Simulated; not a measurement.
zinc blende GaP, (110) cell, strained to ZnS (held in plane at the lattice of ZnS): strain -1.13 and -1.14 % in plane, +0.61 % along the normal after relaxing.

```yaml
crystal:
  lattice:
    - [3.84930, 0.00000, 0.00000]
    - [0.00000, 5.44334, 0.00000]
    - [0.00000, 0.00000, 3.91736]
  atoms:
    - { symbol: Ga, position: [0.00000, 0.99878, 0.00000] }
    - { symbol: P, position: [0.50000, 0.25122, 0.00000] }
    - { symbol: Ga, position: [0.50000, 0.49878, 0.50000] }
    - { symbol: P, position: [0.00000, 0.75122, 0.50000] }
```

Values marked by level come from PBE (plane waves to 420 eV, PAW); r2SCAN (plane waves to 500 eV, PAW); PBE with spin-orbit coupling (plane waves to 420 eV, PAW); HSE06 (plane waves to 420 eV, PAW). Geometries and values that name no level are of the first. Values not marked SOC have no spin–orbit coupling; PBE gaps are too small against experiment. Its k-point mesh 8×6×8, Fermi–Dirac width 0.01 eV. HSE06 ran on meshes of its own (5×4×5); its edges and gaps are taken over the mesh and over extra points off it, mostly where PBE has its edges.

All levels ran on one geometry.

```
level     mesh  gap (eV)  valence edge over the mean potential (eV)  conduction edge (eV)
-------  -----  --------  -----------------------------------------  --------------------
PBE      8×6×8      1.48                                       3.56                  5.04
r2SCAN   8×6×8      1.73                                       3.38                  5.10
HSE06    5×4×5         …                                          …                     …
PBE+SOC  8×6×8      1.46                                       3.58                  5.04
```

**Question.** Some entries are withheld; supply them.

**Answer.** 
- HSE06, gap (eV): 2.15
- HSE06, valence edge over the mean potential (eV): 3.12
- HSE06, conduction edge (eV): 5.28
